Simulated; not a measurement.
System: BeF2 (P3₁21, No. 152). Method: PBEsol (plane waves, PAW).

Numerical settings: plane-wave cutoff 520 eV, 12×12×8 k mesh (along the axes of the cell as run), Fermi–Dirac smearing 0.01 eV, scalar-relativistic PAW data made under PBE.

Cell (measured lattice):

```
BeF2
1.0
    2.36950    -4.10409     0.00000
    2.36950     4.10409     0.00000
    0.00000     0.00000     5.18750
Be F
3 6
Cartesian
  1.11366  -1.92892   1.72916
  1.11366   1.92892   3.45834
  2.51167   0.00000   0.00000
  1.61955  -0.61274   1.10556
  2.09037  -2.39515   2.83472
  3.39857  -1.09620   4.56390
  1.61955   0.61274   4.08194
  2.09037   2.39515   2.35278
  3.39857   1.09620   0.62360
```

### Question
Give the computed band gap and smallest direct gap on the k points sampled.

### Answer

- band gap: 8.43 eV (indirect)
- smallest direct gap on the k points sampled: 8.59 eV

Note: cell and atoms aren't relaxed at this level (largest force component 0.11 eV/Å, pressure 1.6 GPa).

Static lattice: no zero-point or thermal effects.

The program is a quantum-chemistry and plane-wave code.
